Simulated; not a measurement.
Consider this model of amorphous Si80O40.

```xyz
120
Lattice="13.0189 -0.0357 0.0992 -0.0357 13.4268 -0.2834 0.0992 -0.2834 12.9544" Properties=species:S:1:pos:R:3 pbc="T T T"
Si    10.0896     3.6211     2.7574
Si     8.8342    12.3215    10.1667
Si     8.1450     0.2576     0.0682
Si     1.5588    12.7479     7.6836
Si     0.4589    10.0014     4.7616
Si     3.4866     3.9368     5.0804
Si     1.1475     4.6799     5.1116
Si    11.5376     6.7113     5.0483
Si     8.4964     4.2702    11.7162
Si     9.5103     8.1064     4.9352
Si     1.4841    12.3958     1.5685
Si     5.0388    -0.0346     2.7181
Si     6.7878     8.6297     9.9957
Si     5.5669     3.1228    12.0953
Si     5.5992     7.3770     3.8378
Si     4.5616     4.2580     7.2718
Si    11.8273     4.7674     0.5869
Si     5.7114     0.4715     0.3665
Si     6.7524     4.1605     6.6078
Si     6.8008    11.1785     5.6731
Si     3.7126     1.9573     3.6551
Si     9.7330     1.9086     1.0535
Si     5.2931     9.4830     6.1556
Si     4.1790     5.5944     3.4935
Si    11.8522     2.0107    10.6403
Si    11.2216     5.7905     2.7253
Si     2.3350     7.0844     7.2719
Si     0.3251     7.9270     6.0054
Si     3.4131    11.5601     2.8171
Si     7.9527     7.3234     0.4144
Si    10.0427     7.1144     8.5686
Si    11.0862    -0.0201     1.4936
Si     4.8945     7.3463    10.5817
Si     0.0947    10.7514    12.0632
Si    11.1402     3.6291     8.0685
Si     8.4658     4.6060     4.1707
Si     0.8151     5.1954     7.5278
Si    12.5118     7.0793     8.2608
Si     4.8633     9.7522     1.8798
Si    10.1886    12.4041     8.2202
Si     6.3443     8.1386     7.7783
Si    11.0719     7.9031     1.6864
Si     1.0585     3.1586     8.8591
Si     3.9293     5.5037     1.1153
Si    11.1702     1.2610     8.3871
Si     4.9298    11.6874    10.6344
Si     9.9861    11.6469    -0.1601
Si     0.2866     1.4352     4.3307
Si     2.5903    10.9809     5.1939
Si     1.1930     8.2226     2.3010
Si     3.1866     8.9125    10.5864
Si     0.4010     1.2833     7.5564
Si     0.1169    11.3747     8.9693
Si     9.2191     4.8252     8.6565
Si    10.0882    10.1315     3.7483
Si     1.6360     5.1508     1.4635
Si     1.3712     8.4400     8.9682
Si     9.0078     8.1300    10.4237
Si     4.7609     7.6872     0.1293
Si     7.9618     6.8913     3.5685
Si     4.5704     6.5703     8.0800
Si    12.3009     3.4804     4.0345
Si     6.5596    12.5181     7.6330
Si     1.9108     6.3319     3.5278
Si    10.4889     3.1475    12.1901
Si     9.4137     8.8437    12.6075
Si     1.7327     8.2226    12.3516
Si     0.1655     3.1833     1.5654
Si     4.2300     2.9013     9.2373
Si    11.0822     4.5336     5.8704
Si     2.1338     1.9040     1.9044
Si     4.5178    13.1519     8.7861
Si     8.5597    10.8149     7.2295
Si     0.3804     6.5335     0.0617
Si     8.6615     8.4020     7.1018
Si    12.5371    12.8392     3.0368
Si     7.1664    11.4051     3.3261
Si     7.0151    10.9721     9.4984
Si    11.6510    11.5287     4.8780
Si    12.2106     1.1516    12.9235
O     10.6319     8.1519     0.1265
O      5.3915     8.0508     5.3144
O      6.3875    10.3710     2.2770
O      4.7506     1.3706     9.0129
O      2.6278     3.0416     9.4339
O      1.0857    11.6119     0.1773
O      2.9060    12.9303     8.6077
O      1.9359     1.4220     3.6688
O     10.7402     9.3237     2.4275
O     12.8216     7.7770     1.4388
O      4.9792     3.4292    10.5950
O      7.1757     3.3859    12.0970
O      6.5728    12.9217     2.9373
O      0.2534     2.9280    10.3103
O      8.7790    11.0623     3.1628
O      7.0660     4.0261     5.0250
O      0.6385     1.4421     5.9255
O      6.3375     7.3176     0.4723
O      0.7105     9.5036     3.1604
O      4.7760     8.4298     2.8621
O      3.7359    10.0568     5.9848
O      8.4791     4.5945    10.1151
O      0.2070    11.5304    10.6204
O      8.4338     7.1322     1.9790
O      4.7795     4.4285     0.1888
O      3.7460    10.5054    10.7177
O      9.4520     4.5828     5.4927
O      2.1076     8.7641     1.0156
O      8.2327     0.1801    11.3269
O      0.7085     9.9059     8.5490
O     11.5623    11.5044     8.5991
O      8.5082     5.6925    12.5316
O      7.8597     4.5882     7.6669
O      5.2651     1.5839    12.5816
O      9.9725    11.6389    11.1515
O      2.1301     0.4079     1.2094
O      0.4774     9.1800    11.8707
O      2.1550    12.2145     6.2150
O      5.1741    12.3183    12.1511
O     11.6321    10.6718    12.7943
```

Method: PBE, scalar-relativistic without spin-orbit coupling (plane waves to 420 eV, PAW). The usual formal charges leave 240 electrons over, so the level spacing at the Fermi energy parts defect or band states and needn't be the band gap.

It comes from a melt-quench run on a machine-learned potential (CHGNet), relaxed afterwards by DFT. O atoms were pushed apart under 1.9 Å during the dynamics, to hinder bonds among them. The hot cell started wider than the set density and was brought back towards it in steps. It is the lowest in DFT energy of 4 quenches. It is a model cell: composition and starting density were chosen by hand, and all elements were melted together. No dispersion term was used. A short ab initio anneal came between quench and relaxation. Its density started from a set value of 2.12 and ended at 2.12 g/cm³. The quench (nominally 590 K/ps over its main leg) was far faster than any real one, so the model tends to hold more defects than a real film. A cell of this size samples the disorder only roughly. The volume was held where the preparation left it and the shape relaxed, at a PBE pressure of -1.0 GPa (tension). Stress components on the final sampling reach 1.1 GPa. On a 2×2×2 Γ-centred mesh force components of up to 0.14 eV/Å stay, since the relaxation ran on the zone centre alone.

Bonds are counted up to Si-Si 2.60 Å, Si-O 2.02 Å, O-O 1.58 Å. Two cations that share two anions don't count as bonded, nor two that share one unless they lie closer than Si-Si 2.38 Å.

Question: Give the coordination numbers, mean bond lengths and angles.

Answer: 
* **Mean coordination of Si by anions**: 1.02 (37 with 0, 15 with 1, 19 with 2, 7 with 3, 2 with 4); 224 close contacts or bonds to cations besides
* **Mean coordination of O**: 2.05 (38 with 2, 2 with 3)
* **Mean Si-Si bond**: 2.415 Å (spread 0.060 Å, 112 counted)
* **Mean Si-O bond**: 1.670 Å (spread 0.050 Å, 82 counted)
* **Bond angle at Si**: mean 108.4°, spread 16.1°
* **Bond angle at O**: mean 141.8°, spread 17.3°
